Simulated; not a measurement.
Relaxation of the outer planes of the (110) surface of zinc-blende ZnTe in its 1x1 cell (cut with top plane Te + Zn, bottom plane Te + Zn), outermost plane spacing 2.18 Å in the ideal cut.

Computed with PBE (plane waves to 420 eV, PAW).

Slab: 12 atoms, Te6Zn6, 10.9 Å thick at the start; k 6x4x1, smearing 0.025 eV, dipole-corrected; all atoms relaxed; start symmetry kept, larger cells not searched; no spin, no spin-orbit, no U.

```csv
plane,atoms,bulk spacing to the next (Å),relaxed spacing (Å),change (%),rumpling (Å)
1,Te + Zn,2.185,?,?,?
2,Te + Zn,2.185,2.224,1.8,0.17 (Zn outermost)
```

What belongs in the gaps?


- 1, relaxed spacing (Å): 1.972
- 1, change (%): -9.7
- 1, rumpling (Å): 0.74 (Te outermost)
